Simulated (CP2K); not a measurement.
CP2K run on Cs (Im-3m, 1 atom in the cell): self-consistent single point.

Method of the run: PBEsol, GPW, DZVP-MOLOPT-SR-GTH basis, GTH-PBE potentials (GTH_POTENTIALS) run with CP2K.

The change in words: lattice scaled by 0.98; KPOINTS/SCHEME: MACDONALD 4 4 4 0.125 0.125 0.125 → MACDONALD 6 6 6 0.08333333333 0.08333333333 0.08333333333. Reference geometry:
```xyz
1
Lattice="5.2563 0.0000 0.0000 -1.7521 4.9557 0.0000 -1.7521 -2.4779 4.2918" Properties=species:S:1:pos:R:3 pbc="T T T"
Cs     0.0000     0.0000     0.0000
```

Reference input (self-consistent single point, DFT PBEsol, GPW, DZVP-MOLOPT-SR-GTH basis, GTH-PBE potentials (GTH_POTENTIALS)): CUTOFF = 500 Ry; REL_CUTOFF = 50 Ry; SMEAR/METHOD = GAUSSIAN; SIGMA = 0.1 eV; KPOINTS/SCHEME = MACDONALD 4 4 4 0.125 0.125 0.125; XC_FUNCTIONAL = PBE:PBESOL; Cs/BASIS_SET = DZVP-MOLOPT-SR-GTH; Cs/POTENTIAL = GTH-PBE-q9; METHOD = GPW; EPS_DEFAULT = 1e-10; NGRIDS = 5; SCF_GUESS = ATOMIC. This run's input differs from it in these lines:

```diff
@@ -39,3 +39,3 @@
     &KPOINTS
-      SCHEME MACDONALD 4 4 4 0.125 0.125 0.125
+      SCHEME MACDONALD 6 6 6 0.08333333333 0.08333333333 0.08333333333
     &END KPOINTS
@@ -65,4 +65,4 @@
     &CELL
-      ABC 5.25634100 5.25634128 5.25634160
-      ALPHA_BETA_GAMMA 109.47121663 109.47122218 109.47122341
+      ABC 5.15121400 5.15121376 5.15121440
+      ALPHA_BETA_GAMMA 109.47122667 109.47121511 109.47121764
       PERIODIC XYZ
```

Log, with long lists cut:

```
 SCF WAVEFUNCTION OPTIMIZATION

  Step     Update method      Time    Convergence         Total energy    Change
     1 NoMix/Diag. 0.30E+00      -     0.39276656       -20.1226964962 -2.01E+01
     2 Broy./Diag. 0.30E+00      -     0.00507754       -20.1252749704 -2.58E-03
     3 Broy./Diag. 0.30E+00      -     0.01303061       -20.0930307397  3.22E-02
     4 Broy./Diag. 0.30E+00      -     0.00057939       -20.0848087016  8.22E-03
     5 Broy./Diag. 0.30E+00      -     0.00013734       -20.0857063774 -8.98E-04
     6 Broy./Diag. 0.30E+00      -     0.00002836       -20.0858540089 -1.48E-04
     7 Broy./Diag. 0.30E+00      -     0.00001608       -20.0858830435 -2.90E-05
     8 Broy./Diag. 0.30E+00      -     0.00000021       -20.0858802428  2.80E-06
     9 Broy./Diag. 0.30E+00      -     0.00000017       -20.0858772944  2.95E-06
    10 Broy./Diag. 0.30E+00      -     0.00000001       -20.0858773234 -2.90E-08
  *** SCF run converged in    10 steps ***

  Overlap energy of the core charge distribution:               0.00000000000000
  Self energy of the core charge distribution:                -42.31421876608173
  Core Hamiltonian energy:                                      8.16408945183135
  Hartree energy:                                              17.15956129654684
  Exchange-correlation energy:                                 -3.09482872818093
  Smearing free energy correction:                             -0.00048057747148
  Fermi energy:                                                 0.07635603439992

  Total energy:                                               -20.08587732335380
  Total energy (extrapolated to sigma->0):                    -20.08563703461806

   [... lines left out ...]

 STRESS| Analytical stress tensor [bar]
 STRESS|                        x                   y                   z
 STRESS|      x        2.01742737901E+03  -1.58424256442E-02  -2.72859289547E-02
 STRESS|      y       -1.58424256442E-02   2.01741592109E+03  -3.95781544551E-02
 STRESS|      z       -2.72859289547E-02  -3.95781544551E-02   2.01737125475E+03
 STRESS| 1/3 Trace                                             2.01740485162E+03
```

The run converged in 10 iterations. Against the reference run the free energy falls by 32.0 meV/atom and the pressure rises from 0.13 to 0.20 GPa, a marked change for so soft a metal. The fall in energy comes from the change of k-mesh, not from the compression: at positive pressure, shrinking the cell on a fixed mesh raises the energy.

The starting cell has typed, rounded lattice constants, without a prior relaxation at this level. Its lattice was rescaled by up to half a per cent. For this run, on top of that: lattice scaled by 0.98. Values carry the incompleteness of an atom-centred basis. The potentials were made for another functional than the one used.
